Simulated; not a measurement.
Levels about the gap of amorphous Al28O42C (71 atoms in a cell of 774 Å³, 3.09 g/cm³; zone centre alone, so wide bands show as single levels with stretches between that a denser mesh fills), at the geometry that PBE relaxed, where it gives 2.0 GPa on a denser mesh. Exact exchange is cut at the faces of this small cell, which leaves a finite-size error. The participation number counts the atoms over which a state spreads; weights are charges in smoothed Voronoi cells. The levels come from a single point, so bond lengths are those of that geometry. Method of the levels: HSE06, scalar-relativistic without spin-orbit coupling. Sampling: the zone centre alone; Fermi-Dirac width 0.02 eV; no spin polarisation. At PBE the levels at the filled edge of the gap are localised (band-tail or defect states), and the nearest spread-out levels lie 4.5 eV apart at the zone centre.

The cell was made by melting and quenching with the CHGNet potential and then relaxed with DFT. O atoms were pushed apart under 1.9 Å during the dynamics, to hinder bonds among them. The hot cell started wider than the set density and was brought back towards it in steps. It is the lowest in DFT energy of 2 quenches. It is a model cell: composition and starting density were chosen by hand, and all elements were melted together. No dispersion term was used. Its density started from a set value of 3.09 and ended at 3.09 g/cm³. The simulated quench (nominally 340 K/ps over its main leg) is rapid and tends to freeze in more defects than a deposited or slowly cooled glass has. Values belong to this one cell and scatter from quench to quench. The volume was held where the preparation left it, at a PBE pressure of 2.0 GPa. Stress components on the final sampling reach 2.4 GPa. On a 2×2×2 Γ-centred mesh force components of up to 0.32 eV/Å stay, since the relaxation ran on the zone centre alone.

```
E - E(highest filled), eV  filling  participation number        largest on  weight O  weight Al  weight C
-------------------------  -------  --------------------  ----------------  --------  ---------  --------
-2.94                       filled                  11.7   O, 3 neighbours      0.95       0.04      0.00
-2.91                       filled                  13.2   O, 3 neighbours      0.95       0.05      0.00
-2.76                       filled                   7.2   O, 3 neighbours      0.94       0.05      0.00
-2.61                       filled                   9.9   O, 3 neighbours      0.95       0.05      0.01
-2.42                       filled                   5.9   O, 3 neighbours      0.95       0.05      0.00
-1.81                       filled                   5.1   C, 3 neighbours      0.60       0.12      0.28
0.00                        filled                   6.9  Al, 4 neighbours      0.39       0.61      0.00
3.00                         empty                  57.4   O, 3 neighbours      0.58       0.41      0.01
4.07                         empty                   4.2   C, 3 neighbours      0.44       0.12      0.44
4.57                         empty                  18.3  Al, 4 neighbours      0.51       0.47      0.01
5.11                         empty                  49.4  Al, 4 neighbours      0.57       0.42      0.01
5.16                         empty                  35.8  Al, 4 neighbours      0.61       0.38      0.01
5.23                         empty                  42.2   O, 3 neighbours      0.60       0.40      0.00
5.31                         empty                  35.7  Al, 4 neighbours      0.59       0.41      0.00
```

Most localised among these is the empty level at +4.07 eV, on a C atom, which has 3 neighbours (O 1.27 Å, O 1.30 Å, Al 1.99 Å).
